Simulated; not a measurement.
Start from GaSb in the zinc blende structure (space group F-43m, No. 216; a = 6.2141 Å). Axes: x, y, z lie along the cube axes.

Computed with PBE, scalar-relativistic without spin-orbit coupling, earlier PAW set.

For the base:

```
Property            Value
---------------  --------
Pressure          0.0 GPa
Volume per atom  29.99 Å³
Band gap             zero
```

Perturbation: biaxial strain +2.39 %, plane normal [110], relaxed out of plane (Cartesian); in-plane vectors clamped, the third vector and the atoms free.

Problem. Predict the new pressure.

Solution. The pressure (mean of the normal stresses, compression positive) goes from zero to -1.5 GPa.

Problem. Estimate the effect on the volume per atom.

Solution. The volume per atom increases by 1.11 Å³, from 29.99 Å³ to 31.10 Å³.

Problem. Predict the new energy relative to the base.

Solution. The energy grows by 10 meV/atom.

Problem. Estimate the effect on the band gap.

Solution. The band gap remains zero.

A biaxial case was relaxed in a doubled cell and then solved in the primitive one. Spin-orbit coupling, missing from the scalar runs, can matter with Sb. Whether these cells are dynamically stable was not tested. The final runs are not spin-polarised. The zero or small gap of GaSb can change with the level of theory.
